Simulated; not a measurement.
Consider SiS2 (space group Ibam, No. 72; a = 5.8031 Å, b = 9.8918 Å, c = 5.5455 Å; made of chains).

Structures relaxed with r2SCAN (plane waves to 500 eV, PAW, no spin-orbit coupling).

Base:

Simulated powder pattern, Co Kα, λ = 1.79026 Å (kinematic, ideal powder, no thermal factors, no anomalous dispersion; the 10 strongest lines at most, above 2 %, up to 2θ = 90°):

| 2θ (°) | I/Imax (%) | hkl |
|---|---|---|
| 20.60 | 92 | (110) |
| 20.85 | 31 | (020) |
| 33.41 | 100 | (121) |
| 42.17 | 8.4 | (211) |
| 53.04 | 21 | (202) |
| 53.37 | 9.9 | (132) |
| 56.80 | 16 | (240) |
| 58.03 | 20 | (042) |
| 65.30 | 12 | (123) |
| 69.70 | 13 | (312) |

Modification: a hydrostatic pressure of 9 GPa.

After the change:

Simulated powder pattern, Co Kα, λ = 1.79026 Å (kinematic, ideal powder, no thermal factors, no anomalous dispersion; the 10 strongest lines at most, above 2 %, up to 2θ = 90°):

```json
[
 {"2θ (°)": "23.82", "I/Imax (%)": "42", "hkl": "(110)"},
 {"2θ (°)": "24.47", "I/Imax (%)": "12", "hkl": "(020)"},
 {"2θ (°)": "37.69", "I/Imax (%)": "100", "hkl": "(121)"},
 {"2θ (°)": "46.36", "I/Imax (%)": "8.1", "hkl": "(112)"},
 {"2θ (°)": "58.37", "I/Imax (%)": "26", "hkl": "(202)"},
 {"2θ (°)": "65.41", "I/Imax (%)": "18", "hkl": "(042)"},
 {"2θ (°)": "67.04", "I/Imax (%)": "17", "hkl": "(240)"},
 {"2θ (°)": "70.02", "I/Imax (%)": "14", "hkl": "(123)"},
 {"2θ (°)": "73.16", "I/Imax (%)": "12", "hkl": "(321)"},
 {"2θ (°)": "85.82", "I/Imax (%)": "8.4", "hkl": "(161)"}
]
```

The indices refer to the base's conventional cell; one index is shown for lines that coincide.

Load acts through the strain it causes; cell and atoms are relaxed under it. Stability against distortions was not tested. No other phases were tried under pressure. No dispersion term is included, though the crystal is made of layers, chains or molecules, so its spacings can come out too wide.

The program is a code for electronic structure.
